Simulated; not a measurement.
Faces of alpha tin in 1x1 cells, as slabs relaxed from ideal cuts; for each face the lowest of the symmetric, stoichiometric cuts and spin starts that were computed. The slabs keep the symmetry of their cuts, except (210), which relaxed to a structure without any symmetry; real faces may buckle, or reconstruct in larger cells. No spin-orbit coupling, no Hubbard U.

These are PBE (plane waves to 420 eV, PAW) values and carry that method's errors.

```tsv
face	cell area (Å²)	outermost plane spacing of the ideal cut (Å)	γ unrelaxed (J/m²)	γ relaxed (J/m²)	work function, top face (eV)
(100)	22.16	1.66	0.89	0.89	(withheld)
(110)	31.34	2.35	0.77	(withheld)	4.35
(111)	19.19	0.96	0.64	(withheld)	4.33
(210)	49.55	0.74	0.82	(withheld)	4.14
(211)	54.27	1.36	0.77	0.65	4.34
(221)	66.47	0.55	0.68	0.59	4.34
```

Question: Fill in the missing entries.

Answer: 
- (100), work function, top face (eV): 4.51
- (110), γ relaxed (J/m²): 0.76
- (111), γ relaxed (J/m²): 0.64
- (210), γ relaxed (J/m²): 0.58
